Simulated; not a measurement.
Terminations of the (111) surface of fcc Ag, measured from the surface 'clean 1x1'. Atoms come from or go to: Ag: fcc Ag, Bi: rhombohedral Bi, Co: hcp Co, ferromagnetic, Hf: hcp Hf, In: tetragonal indium, Ir: fcc Ir, Nb: bcc Nb, Os: hcp Os, Rh: fcc Rh, Ti: hcp Ti, W: bcc W, Y: hcp Y. ΔE is the energy of forming the row's surface from that one (negative: more stable at these reservoirs); the vacuum level's shift is aligned on the shared bottom. No zero-point or thermal terms. These are constructed structures in small cells; real faces may alloy, dewet or reconstruct in larger ones, and not all known structures of the face are among them. Slabs of about 12 Å, Fermi-Dirac smearing of 0.1 eV. Bottom of the slabs: a bare face, its two planes held. Relaxed from the named starts with such symmetry as they have, on meshes of like density; energies extrapolated to zero smearing; spin only where a row says so; no spin-orbit coupling, no U. Brackets mark spin-polarised runs, whose order is one that fits the cell. A dash marks a value that is undefined for that row (no clear gap, or no work function of a gapped slab) or was not read reliably on its mesh.

All values below come from PBE (plane waves to 420 eV, PAW).

| surface | atoms added per 1x1 | ΔE per 1x1 (eV) | shift of the vacuum level (eV) | work function (eV) |
|---|---|---|---|---|
| a layer of Hf in place of the second plane | -1 Ag, +1 Hf | 0.21 | -0.65 | 3.76 |
| (√3x√3)R30° surface alloy, Y on one Ag site of the top plane | -0.333 Ag, +0.333 Y | [?] | -1.01 | 3.40 |
| a layer of Co in place of the third plane [spin, 1.8 μB a cell] | -1 Ag, +1 Co | 1.07 | -0.07 | 4.36 |
| a layer of Os in place of the second plane | -1 Ag, +1 Os | [?] | 0.19 | 4.59 |
| (√3x√3)R30° surface alloy, Ti on one Ag site of the top plane | -0.333 Ag, +0.333 Ti | 0.33 | 0.06 | 4.48 |
| a pseudomorphic layer of Rh in the host's stacking | +1 Rh | 1.11 | 0.93 | 5.35 |
| a layer of Nb in place of the second plane | -1 Ag, +1 Nb | 0.65 | -0.50 | 3.93 |
| p(2x2) layer of Bi, one a cell, on the site that continues the host's stacking | +0.25 Bi | 0.02 | -0.19 | 4.24 |
| a pseudomorphic layer of W in the host's stacking | +1 W | 2.18 | 1.11 | 5.56 |
| a pseudomorphic layer of Ir in the other hollow | +1 Ir | 1.48 | 1.40 | 5.82 |
| (√3x√3)R30° layer of In, one a cell, on the site that continues the host's stacking | +0.333 In | 0.02 | -0.62 | 3.81 |
| a layer of W in place of the third plane | -1 Ag, +1 W | 1.45 | -0.21 | 4.18 |

Question: Fill in the missing entries.

Answer: 
- (√3x√3)R30° surface alloy, Y on one Ag site of the top plane, ΔE per 1x1 (eV): -0.23
- a layer of Os in place of the second plane, ΔE per 1x1 (eV): 1.93
